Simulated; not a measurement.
Wire resistance of Os (Fm-3m) and of Mo

Os (Fm-3m): ρ₀ = 7.29 μΩ·cm, ℓ = 6.22 nm. Mo (Im-3m) has a bulk resistivity ρ₀ of 5.36 μΩ·cm and a mean free path ℓ of 12.6 nm. Both at 300 K by PBEsol, DFPT electron-phonon coupling, linearised Boltzmann equation (plane waves, PAW, scalar-relativistic); third figures are kept for the arithmetic, and halving the electron mesh moves ρ₀ by up to 3 and 1 % at 300 K, and ℓ by up to 1 and 2 % (the most at any temperature). Cell of Os (Fm-3m): a = 2.7009 Å, b = 2.7009 Å, c = 2.7009 Å, α = 60.00°, β = 60.00°, γ = 60.00°. On Mo: eigensolver warning.

Square wire of width d: ρ − ρ₀ = ρ₀ℓ × [0.75(1 − p)/d + 1.5R/((1 − R)D)], with p = 0.2, R = 0.5, D = d.

Question: What are ρ₀ℓ and ρ(d)?

Answer: With D = d the size term is Kρ₀ℓ/d, K = 0.75 × 0.8 + 1.5 × 0.5/0.50 = 2.10. Os (Fm-3m): ρ₀ℓ = 4.5×10⁻¹⁶ Ω·m², ρ = 7.29 + 95/d. Mo: 6.75×10⁻¹⁶ Ω·m², ρ = 5.36 + 142/d (μΩ·cm, d in nm).

Question: By these numbers, below which width does Os (Fm-3m) have the lower resistivity?

Answer: d* = K × (67.5 − 45.3)/(7.29 − 5.36) ≈ 24 nm; narrower wires favour Os (Fm-3m). For one path shared by all states the runs give ρ₀ℓ = 4.24 and 5.87×10⁻¹⁶ Ω·m², in the same order.

Question: Find the resistance of 1 μm of line, ρL/d², in square trenches of width w. Take w = 9, 24, 30, 36 nm.

Answer: 
| w (nm) | ρ, Os (Fm-3m) (μΩ·cm) | Ω/μm, Os (Fm-3m) | ρ, Mo (μΩ·cm) | Ω/μm, Mo |
|---|---|---|---|---|
| 9 | 17.9 | 2200 | 21 | 2600 |
| 24 | 11.3 | 195 | 11.3 | 196 |
| 30 | 10.5 | 116 | 10.1 | 112 |
| 36 | 9.9 | 77 | 9.3 | 72 |

The line of Os (Fm-3m) has the lower resistance at w = 9, 24 nm. The line of Mo has the lower resistance at w = 30, 36 nm. At 24, 30 nm the two differ by less than the mesh changes allow to tell.

The formula is the first-order form of the Fuchs-Sondheimer and Mayadas-Shatzkes models for a square wire of an isotropic metal and fails where d lies far under ℓ. p, R and D are assumed, not computed. Defining ℓ as one path for all states would lower each ρ₀ℓ, not all alike. Impurities, surface states and whether the polymorph can be grown are outside these numbers.

Os (Fm-3m) is not the form stable at room temperature and pressure; it is a metastable, high-pressure, high- or low-temperature or hypothetical form. The missing spin-orbit coupling matters most for Os (Fm-3m).
